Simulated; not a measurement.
Structure of amorphous Ta20O54 on rock-salt TiN (001) (periodic cell): Atoms 1 to 72 are the crystal's; the lateral cell is the crystal's, and c was relaxed. No test for moments was run.

```
Ta10Ti18N18O27
1.0
    9.00900     0.00000     0.00000
    0.00000     9.00900     0.00000
    0.00000     0.00000    21.92843
N Ti Ta O
36 36 20 54
Direct
  0.13279   0.19217   0.03765
  0.13660   0.52363   0.03394
  0.13604   0.86381   0.03611
  0.47265   0.19362   0.03374
  0.47295   0.52895   0.03929
  0.47408   0.86003   0.03626
  0.80337   0.19156   0.03782
  0.80277   0.52634   0.03667
  0.80400   0.86227   0.03487
  0.96798   0.02901   0.13149
  0.96859   0.36345   0.13038
  0.96981   0.69622   0.12896
  0.30282   0.02949   0.12996
  0.30175   0.36542   0.13205
  0.30207   0.69539   0.13044
  0.63628   0.02961   0.13111
  0.63427   0.36343   0.13212
  0.63549   0.69680   0.13064
  0.13432   0.20002   0.23053
  0.13309   0.53295   0.22992
  0.13484   0.86468   0.22940
  0.46706   0.20029   0.23104
  0.46638   0.53415   0.23139
  0.46759   0.86656   0.22934
  0.80028   0.19992   0.23102
  0.80018   0.53248   0.23025
  0.80016   0.86585   0.23125
  0.96939   0.03386   0.32449
  0.96487   0.36381   0.32519
  0.96462   0.70114   0.32317
  0.30037   0.03599   0.32286
  0.30003   0.36967   0.32462
  0.29704   0.70441   0.32436
  0.63253   0.04154   0.32746
  0.62731   0.36960   0.32513
  0.63288   0.70150   0.32478
  0.97055   0.02917   0.04196
  0.96374   0.35315   0.03376
  0.96812   0.70233   0.03032
  0.29757   0.02376   0.02836
  0.30176   0.35674   0.03862
  0.31350   0.69875   0.03239
  0.64208   0.02334   0.04047
  0.63666   0.36476   0.03755
  0.63754   0.69190   0.02305
  0.13736   0.19660   0.13403
  0.13358   0.52967   0.13137
  0.13801   0.86141   0.13332
  0.46547   0.19713   0.13295
  0.47084   0.53328   0.13269
  0.46864   0.86139   0.13401
  0.80260   0.20091   0.13507
  0.80065   0.53190   0.13252
  0.80135   0.85660   0.13379
  0.96945   0.03114   0.22771
  0.96734   0.36693   0.22835
  0.96534   0.69801   0.22724
  0.30112   0.03344   0.22819
  0.30136   0.36795   0.22738
  0.30200   0.69840   0.22821
  0.63364   0.03330   0.22827
  0.63084   0.36971   0.22866
  0.63285   0.69804   0.22907
  0.13861   0.19688   0.32540
  0.13171   0.53402   0.32924
  0.13395   0.86638   0.32392
  0.46041   0.21167   0.32621
  0.46200   0.54000   0.33978
  0.46763   0.87120   0.32308
  0.80125   0.20171   0.32312
  0.79043   0.53791   0.32806
  0.80430   0.86283   0.32697
  0.69916   0.96613   0.83055
  0.32043   0.86692   0.80303
  0.62356   0.04745   0.43607
  0.98989   0.03358   0.59945
  0.85924   0.72471   0.70035
  0.99847   0.75134   0.83586
  0.05179   0.11436   0.76072
  0.55856   0.29902   0.77761
  0.18504   0.56161   0.58676
  0.60634   0.18845   0.60938
  0.37631   0.90740   0.58509
  0.46462   0.19914   0.92615
  0.95272   0.38565   0.43813
  0.77752   0.49050   0.90801
  0.33036   0.75304   0.45837
  0.28710   0.20326   0.49829
  0.20377   0.49532   0.74918
  0.15964   0.52315   0.93100
  0.99085   0.00850   0.45038
  0.78267   0.52806   0.57611
  0.53477   0.97731   0.63282
  0.62895   0.05972   0.51719
  0.11126   0.51030   0.41442
  0.18207   0.67723   0.51112
  0.45001   0.19515   0.43064
  0.13411   0.87238   0.41717
  0.18523   0.84179   0.86647
  0.80486   0.91081   0.41859
  0.40567   0.43709   0.76155
  0.82675   0.18686   0.42486
  0.29570   0.35720   0.94577
  0.62718   0.06388   0.90667
  0.51212   0.84826   0.83532
  0.66500   0.65240   0.94026
  0.58920   0.08942   0.77616
  0.89774   0.87592   0.64428
  0.03287   0.88308   0.76715
  0.00685   0.61112   0.74272
  0.21006   0.45359   0.66564
  0.86889   0.88280   0.87549
  0.95626   0.38523   0.93986
  0.29218   0.70305   0.75351
  0.98857   0.60051   0.61085
  0.12185   0.19638   0.41990
  0.26541   0.04953   0.76757
  0.01754   0.14227   0.67970
  0.45839   0.76583   0.52427
  0.19058   0.97388   0.61682
  0.31098   0.71131   0.61830
  0.80097   0.50915   0.41379
  0.11477   0.31358   0.77784
  0.94801   0.91491   0.52388
  0.62760   0.37766   0.56905
  0.30327   0.66593   0.94807
  0.86711   0.10770   0.80161
  0.98936   0.66863   0.94122
  0.07529   0.15121   0.52477
  0.92629   0.41989   0.52078
  0.14828   0.55538   0.84554
  0.42425   0.58358   0.42128
  0.81169   0.15418   0.60125
  0.69040   0.38341   0.83243
  0.59744   0.27436   0.68765
  0.85130   0.59403   0.84098
  0.72817   0.59622   0.66133
  0.39868   0.17012   0.57120
  0.62440   0.35332   0.94637
  0.25188   0.39574   0.53195
  0.48709   0.88884   0.41528
  0.72973   0.67290   0.53006
  0.42365   0.24155   0.84577
  0.32387   0.04795   0.94500
  0.29907   0.97804   0.50194
  0.74967   0.81342   0.76303
```

The numbers are results of PBE, scalar-relativistic without spin-orbit coupling (plane waves to 420 eV, PAW), not measurements.

The film was packed at random, melted and quenched by ab initio MD while the crystal's atoms were held, annealed with the faces free, and all was then relaxed with DFT. The hot cell started wider than the set density and was brought back towards it in steps. It is a model cell: composition and starting density were chosen by hand. No dispersion term was used.

Neighbours within N-N 1.70 Å, N-Ti 2.52 Å, N-Ta 2.65 Å, N-O 1.64 Å, Ti-Ti 3.12 Å, Ti-Ta 3.12 Å, Ti-O 2.49 Å, Ta-Ta 3.12 Å, Ta-O 2.70 Å, O-O 1.58 Å count as bonded. Two cations that share two anions don't count as bonded, nor two that share one unless they lie closer than Ti-Ti 3.04 Å, Ti-Ta 3.04 Å, Ta-Ta 3.04 Å.

Problem. Which bonds join crystal and film, and how many per nm² of interface (two interfaces a cell)?

Solution. Ti-O: 16 (9.9 per nm²), N-Ta: 4 (2.5 per nm²).

Problem. Give the coordination and bond lengths of the film's atoms.

Solution. 
The mean coordination of Ta by anions is 5.75 (1 with 4, 4 with 5, 14 with 6, 1 with 7) and the mean coordination of O is 2.35 (1 with 1, 36 with 2, 14 with 3, 3 with 4). The mean Ta-O bond is 2.015 Å (spread 0.168 Å, 111 counted) and the bond angle at Ta is mean 104.0°, spread 29.0°. The bond angle at O is mean 121.9°, spread 20.9°.
